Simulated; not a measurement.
A periodic model of liquid or glassy (it is in mid-quench) Hf$_{16}$O$_{32}$: The frame is taken from the quench, at a set temperature of 1485 K (mean kinetic temperature of the ramp that ends there 1575 K), run with the CHGNet potential and a short-range wall. O atoms were pushed apart under 1.9 Å during the dynamics, to hinder bonds among them. The volume is set by the preparation, not predicted. It is a model cell: composition and starting density were chosen by hand, and all elements were melted together. The stretch lasted under a few ps.

```
CELL_PARAMETERS angstrom
      8.51037     0.00000     0.00000
      0.00000     8.51037     0.00000
      0.00000     0.00000     8.51037
ATOMIC_POSITIONS crystal
  Hf 0.36378 0.33678 0.14491
  Hf 0.75170 0.28515 0.95626
  Hf 0.90716 0.90504 0.51895
  Hf 0.98798 0.55857 0.27580
  Hf 0.22259 0.86104 0.15508
  Hf 0.25739 0.09430 0.46011
  Hf 0.55712 0.00272 0.67475
  Hf 0.23923 0.78613 0.76928
  Hf 0.58963 0.98803 0.24883
  Hf 0.40579 0.34541 0.70220
  Hf 0.12528 0.17137 0.83635
  Hf 0.53677 0.66514 0.99414
  Hf 0.43729 0.64343 0.43635
  Hf 0.79700 0.52894 0.63777
  Hf 0.93628 0.22545 0.25292
  Hf 0.88542 0.83798 0.91779
  O  0.18026 0.94243 0.94235
  O  0.50269 0.39619 0.93160
  O  0.14718 0.29588 0.32087
  O  0.93485 0.10931 0.96016
  O  0.33883 0.58188 0.64486
  O  0.19938 0.30500 0.99367
  O  0.87290 0.42278 0.11345
  O  0.37715 0.09127 0.18809
  O  0.68210 0.84606 0.06284
  O  0.48985 0.82237 0.82460
  O  0.21959 0.59446 0.28248
  O  0.19531 0.28335 0.61221
  O  0.29274 0.65613 0.98744
  O  0.10810 0.95592 0.34322
  O  0.65966 0.20289 0.17429
  O  0.66223 0.20430 0.74960
  O  0.01850 0.71834 0.72569
  O  0.44413 0.80268 0.24622
  O  0.90518 0.65894 0.47568
  O  0.34676 0.87888 0.54832
  O  0.56082 0.47121 0.54506
  O  0.39124 0.12975 0.79392
  O  0.78731 0.92904 0.74090
  O  0.79086 0.07259 0.37651
  O  0.51310 0.50966 0.25494
  O  0.73281 0.64734 0.84620
  O  0.48829 0.12651 0.45843
  O  0.01913 0.72151 0.10741
  O  0.62783 0.78158 0.48979
  O  0.90040 0.38471 0.43070
  O  0.07675 0.00856 0.66858
  O  0.90849 0.40861 0.81280
```

Calculation: PBE, scalar-relativistic without spin-orbit coupling (plane waves to 420 eV, PAW). Sampling: one k-point at (1/4, 1/4, 1/4); Fermi-Dirac width 0.1 eV; no spin polarisation.

Q: What static pressure (without the ions' kinetic part) does the frame have on this sampling and cutoff?

A: -0.01 GPa

Q: Predict the force on each atom.

A: 
```tsv
atom	Fx	Fy	Fz
Hf1	1.75	1.19	1.71
Hf2	-0.67	0.51	-2.39
Hf3	-0.24	-1.43	1.81
Hf4	1.93	0.43	0.95
Hf5	0.97	-3.89	-0.21
Hf6	-0.07	1.24	1.68
Hf7	0.21	-1.82	-0.18
Hf8	1.74	-2.14	-1.82
Hf9	1.15	0.87	1.48
Hf10	3.49	3.79	-1.03
Hf11	-0.65	-0.60	-2.34
Hf12	-0.65	-0.45	0.18
Hf13	-0.11	0.28	0.08
Hf14	-0.09	-1.50	0.32
Hf15	-2.31	0.44	2.02
Hf16	0.54	-2.19	1.07
O17	-0.75	1.10	0.16
O18	0.28	1.03	1.12
O19	1.91	-1.42	-1.94
O20	-2.32	-0.27	2.20
O21	-2.46	0.38	2.09
O22	0.41	1.92	0.95
O23	1.01	-0.99	1.24
O24	-1.60	-0.07	-0.14
O25	1.30	1.26	1.31
O26	-0.90	0.87	-0.30
O27	-0.29	0.54	1.22
O28	0.80	-0.61	0.92
O29	0.95	1.22	-0.63
O30	-2.31	-0.22	-0.42
O31	0.47	0.43	-2.75
O32	-0.17	0.53	-0.41
O33	-0.70	0.52	1.40
O34	-1.51	0.65	-1.96
O35	0.71	3.21	-1.80
O36	-1.31	0.39	1.11
O37	2.96	-2.01	2.03
O38	-2.17	-1.24	-0.02
O39	-1.05	1.44	-3.75
O40	2.13	-2.64	1.43
O41	-0.58	-1.29	-2.81
O42	-0.21	-0.62	0.43
O43	0.15	0.09	1.17
O44	-1.72	2.37	-0.54
O45	1.62	2.43	0.22
O46	-1.08	-1.31	-0.57
O47	-0.17	-0.83	-3.06
O48	-0.39	-1.55	-1.22
```
(forces in eV/Å)
